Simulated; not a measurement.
A working input for MgB₂ (P6/mmm, 3 atoms in the cell) (DFT, LDA (PW92), plane waves, PAW files made with PBE):

Input:
```yaml
crystal:
  lattice:
    - [2.988641, 0.000000, 0.000000]
    - [-1.494321, 2.588239, 0.000000]
    - [0.000000, 0.000000, 3.435665]
  atoms:
    - { symbol: Mg, position_ang: [0.000000, 0.000000, 0.000000] }
    - { symbol: B, position_ang: [1.494322, 0.862745, 1.717833] }
    - { symbol: B, position_ang: [-0.000002, 1.725494, 1.717833] }
kpoints:
  mp_grid: { grid: [10, 10, 8] }
hamiltonian:
  xc: lda
  pseudopotentials: { paw: { folder: ./paw }, kind: paw }
scf:
  occupations: { method: methfessel_paxton, width: 0.2 }
output:
  forces: true
  eigenvalues: true
  stress: true
```

The run converged in 6 iterations: free energy E − TS (on the zero of these files) -2201.5703 eV; Fermi level (on the code's own zero) 10.02 eV; pressure 7.09 GPa. Each of these slips is then made, one at a time:

(1)
```diff
-  occupations: { method: methfessel_paxton, width: 0.2 }
+  occupations: { method: methfessel_paxton, width: 1.36 }
```

(2)
```diff
+  max_iter: 2
```

Question: How does each altered input end?

Answer: 
(1) A smearing width that is far too large. The run converged in 7 iterations without an error; against the sound input the free energy goes down by 3.4 meV/atom and the pressure goes from 7.09 to 6.99 GPa.

(2) An iteration limit that is too low. The run ended unconverged after 2 iterations.
```
did not converge after 2 iterations: dr2 = 3.33e-2 (threshold 1.00e-7), under the density mixer `msr1`, which `scf.mixing.algorithm: auto` chose by the deck's other keys (type `scf.mixing.algorithm: msr1` to keep it); raise `scf.max_iter`, which need not help a stalled SCF, or adjust the mixing (`scf.mixing`) or, under a smearing, its width (`scf.o [...]
```

The starting cell comes from a database of computed structures (which also holds hypothetical and non-ambient phases and stackings), without a prior relaxation at this level. Its lattice was rescaled by a random factor within 2.5 % of one. In the base run, with a pressure of about 7 GPa the cell is away from its equilibrium volume at this level. The program's pressure includes its estimate of the finite-basis (Pulay) stress.

Left out of this page: 4 runs of the series outside the window shown, repeating another row's setting, or not comparable.
